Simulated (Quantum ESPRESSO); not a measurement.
A user runs Quantum ESPRESSO on As2Pt (Pa-3, 12 atoms in the cell) and asks whether the run is sound. The aim is a self-consistent single point with DFT, PBE, plane waves, SSSP 1.1.2 efficiency (PBE) pseudopotentials.

Cell that was meant: a = 5.8858 Å, b = 5.8858 Å, c = 5.8858 Å, α = 90.00°, β = 90.00°, γ = 90.00°.

Part of the input:

```fortran
&system
   ibrav = 1
   celldm(1) = 11.12251223
   nat = 11
   ntyp = 2
   ecutwfc = 40
   ecutrho = 320
```

Output (repeated stretches shortened):

```
     G-vector sticks info
     --------------------
     sticks:   dense  smooth     PW     G-vecs:    dense   smooth      PW
   [... lines left out ...]
        k(    4) = (   0.3333333   0.3333333   0.3333333), wk =   0.4444444
        k(    5) = (   0.3333333   0.0000000   0.3333333), wk =   0.4444444
        k(    6) = (   0.3333333  -0.3333333   0.3333333), wk =   0.1481481

     Dense  grid:   133123 G-vectors     FFT dimensions: (  64,  64,  64)

     Smooth grid:    47089 G-vectors     FFT dimensions: (  48,  48,  48)

     Initial potential from superposition of free atoms

     starting charge      86.4981, renormalised to      88.0000

     negative rho (up, down):  5.466E-01 0.000E+00
     Self-consistent Calculation

     iteration #  1     ecut=    40.00 Ry     beta= 0.70

     negative rho (up, down):  4.859E-01 0.000E+00

     total energy              =    -773.05673375 Ry
     estimated scf accuracy    <       7.25067925 Ry

     iteration #  2     ecut=    40.00 Ry     beta= 0.70

     negative rho (up, down):  5.092E-01 0.000E+00

     total energy              =    -775.36228272 Ry
     estimated scf accuracy    <      20.36696089 Ry

     iteration #  3     ecut=    40.00 Ry     beta= 0.70

     negative rho (up, down):  5.101E-01 0.000E+00

     total energy              =    -777.66384542 Ry
     estimated scf accuracy    <       1.11194321 Ry

   [... 8 blocks of this kind left out ...]

     iteration # 12     ecut=    40.00 Ry     beta= 0.70

     negative rho (up, down):  5.108E-01 0.000E+00

     total energy              =    -777.77487159 Ry
     estimated scf accuracy    <          3.5E-11 Ry

     iteration # 13     ecut=    40.00 Ry     beta= 0.70

     negative rho (up, down):  5.108E-01 0.000E+00
     End of self-consistent calculation

     the Fermi energy is    11.3350 ev

!    total energy              =    -777.77487159 Ry
     estimated scf accuracy    <          3.9E-12 Ry
     smearing contrib. (-TS)   =      -0.00068676 Ry
     internal energy E=F+TS    =    -777.77418484 Ry

     convergence has been achieved in  13 iterations

     negative rho (up, down):  5.108E-01 0.000E+00

     Forces acting on atoms (cartesian axes, Ry/au):

     atom    1 type  1   force =    -0.03872038    0.01894606    0.00027324
     atom    2 type  1   force =     0.03872038   -0.01894606   -0.00027324
     atom    3 type  1   force =    -0.01894606   -0.00027324   -0.03872038
     atom    4 type  1   force =     0.01894606    0.00027324    0.03872038
   [... lines left out ...]
     Total force =     0.106003     Total SCF correction =     0.000001
   [... lines left out ...]

     negative rho (up, down):  5.108E-01 0.000E+00
          total   stress  (Ry/bohr**3)                   (kbar)     P=      125.81
   0.00085526  -0.00002490   0.00002490          125.81       -3.66        3.66
  -0.00002490   0.00085526  -0.00002490           -3.66      125.81       -3.66
   0.00002490  -0.00002490   0.00085526            3.66       -3.66      125.81

   JOB DONE.
```

**Question.** Is anything amiss in this input, and did it matter?

**Answer.** The run is not sound. The fault is an atom count that does not match the list of atoms. The program trusts the stated count: too many runs off the end of the list, too few drops the atoms at the end of the list, here one Pt, with only a warning. To fix it, make the count match the list. The run converged in 13 iterations without an error; against the sound input the pressure goes from 15.47 to 12.58 GPa, the largest force goes from 0.212 to 1.108 eV/Å and no clean gap remains on the mesh (levels overlap or are partly filled), against 0.82 eV before. The full log also holds: “Warning: card PT    0.00000000    0.50000000    0.50000000 ignored”.

The sound input it was made from differs as follows (other fixes are possible):
```diff
-   nat = 11
+   nat = 12
```

With that input, the run converged in 12 iterations: free energy E − TS -13452.4791 eV; top of the valence band (on the code's own zero) 13.33 eV; gap on the k-point mesh 0.82 eV; pressure 15.47 GPa; largest force (vector length) 0.212 eV/Å (DFT, PBE, plane waves, SSSP 1.1.2 efficiency (PBE) pseudopotentials).

On the sound input: the starting cell comes from a database of computed structures (which also holds hypothetical and non-ambient phases and stackings), without a prior relaxation at this level. Its lattice was rescaled by a random factor within 2.5 % of one. Spin-orbit coupling is off. With a pressure of about 15 GPa the cell is away from its equilibrium volume at this level.
